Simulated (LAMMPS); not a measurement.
MD of GaN (wurtzite) at zero pressure, 896 atoms, as a crystal; each row is its own run.

Model: classical MD, pair style sw, file GaN.sw (LAMMPS).

| T (K) | volume (Å³/atom) |
|---|---|
| 200 | 11.508 |
| 1220 | 11.685 |
| 1620 | 11.761 |
| 2020 | 11.837 |
| 2430 | 11.922 |
| 3240 | 12.095 |

Q: Fit a straight line, y = a + b x, to these rows (x is the first column, y the second) and predict the run at x = 300.

A: Least squares gives a = 11.456 and b = 0.0001929. At x = 300 the fit predicts 11.514 Å³/atom. The run itself gave 11.5237 ± 0.0001 Å³/atom, so the fit is slightly low.
